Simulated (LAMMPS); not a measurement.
Pressure dependence of Mo (bcc) at 3760 K, from the melt.

Computed with classical MD, pair style meam, file library.meam (library.meam-Mo), run in LAMMPS.

| P (GPa) | state | volume | coordination number | self-diffusion coefficient of Mo (not corrected for cell size) | viscosity |
|---|---|---|---|---|---|
| 0 | liquid | 20.51 ± 0.03 Å³/atom | 7.50 (counted to 3.38 Å) | (6.2 ± 0.3) × 10^-5 cm²/s | 4.1 ± 0.4 mPa s |
| 2 | liquid | 19.816 ± 0.008 Å³/atom | 7.59 (counted to 3.34 Å) | (5.91 ± 0.07) × 10^-5 cm²/s | - |
| 5 | liquid | 19.041 ± 0.008 Å³/atom | 8.3 (counted to 3.38 Å) | (5.9 ± 0.1) × 10^-5 cm²/s | 3.8 ± 0.5 mPa s |

Caution: the potential MEAM library.meam-Mo is a first-neighbour MEAM set with a 4 Å cutoff, used here without a parameter file and away from the static properties it was fitted to.

Caution: a run this short can hold a crystal over, or a liquid under, the potential's own melting point, which these runs don't give.

Caution (rows 2; 5): enthalpy drifts during the constant-pressure average: a transition or slow ageing; fluctuation values are void.

Estimate the isothermal bulk modulus at zero pressure. A parabola P(ln V) through the three points gives −dP/d ln V = 51 GPa at zero pressure.

States go by the mean squared displacement: a species diffuses where it passes 1.5 Å², still rises and gives D over 1e-6 cm²/s; a crystal has left its structure where atoms lie 0.35 Å off their sites on average or a cubic box changes its shape by 3 %, or the axial ratios of another lie 8 % off the starting cell's, which the potential's own relaxation can also do.

Errors of D are the spread over four groups of atoms in one short run; a floor of about 5 %, a picked value, is safer.

Uncertainties are statistical and leave out the potential's own error.
